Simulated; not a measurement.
**Pressure series in SnSe**

Consider SnSe in the GeS type structure (space group Pnma, No. 62; layered, stacked along the Cartesian x axis).

```cif
data_Se4Sn4
_chemical_formula_sum 'Sn4 Se4'
_space_group_name_H-M_alt 'P 1'
_space_group_IT_number 1
_cell_length_a 11.49319
_cell_length_b 4.16897
_cell_length_c 4.38450
_cell_angle_alpha 90.000
_cell_angle_beta 90.000
_cell_angle_gamma 90.000
loop_
_space_group_symop_operation_xyz
  'x, y, z'
loop_
_atom_site_label
_atom_site_type_symbol
_atom_site_fract_x
_atom_site_fract_y
_atom_site_fract_z
_atom_site_occupancy
Sn1 Sn 0.11788 0.25000 0.09486 1
Sn2 Sn 0.38212 0.75000 0.59486 1
Sn3 Sn 0.88212 0.75000 0.90514 1
Sn4 Sn 0.61788 0.25000 0.40514 1
Se1 Se 0.85696 0.25000 0.47746 1
Se2 Se 0.64304 0.75000 0.97746 1
Se3 Se 0.14304 0.75000 0.52254 1
Se4 Se 0.35696 0.25000 0.02254 1
```

Cell and atoms are relaxed at each pressure.

Level of theory: PBE-D3(BJ), PAW, cutoff 420 eV, no spin-orbit coupling.

Notes on the quantities. band gap: an upper bound: an edge found on the path is not a true extremum; the base alone; enthalpy: H = E + PV relative to the base's energy.

```csv
case,band gap,enthalpy,volume per atom
base,0.46 eV,–,26.26 Å³
pressure −2 GPa,0.90 eV,-0.36 eV/atom,30.95 Å³
pressure −1 GPa,0.53 eV,-0.17 eV/atom,27.18 Å³
pressure 2.1 GPa,0.31 eV,+0.33 eV/atom,24.93 Å³
pressure 4.5 GPa,0.05 eV,+0.70 eV/atom,23.83 Å³
pressure 9 GPa,zero,+1.35 eV/atom,22.37 Å³
pressure 15 GPa,zero,+2.16 eV/atom,21.05 Å³
pressure 22.5 GPa,zero,+3.11 eV/atom,19.84 Å³
pressure 30 GPa,zero,+4.02 eV/atom,18.91 Å³
```

The mesh was chosen for an insulator and is coarse for the gapless case. Load acts through the strain it causes; cell and atoms are relaxed under it. Stability against distortions was not tested. No other phases were tried under pressure. The final runs are not spin-polarised. Along this pressure series the structure jumps between pressure 4.5 GPa and pressure 9 GPa; cells beyond that are another form of it. The program warned that a D3 coordination switch lies within reach, so dispersion energies are less smooth here. A zero or small gap of SnSe under pressure 4.5 GPa, SnSe under pressure 9 GPa, SnSe under pressure 15 GPa and SnSe under pressure 22.5 GPa can be the functional's error rather than a property of the material.
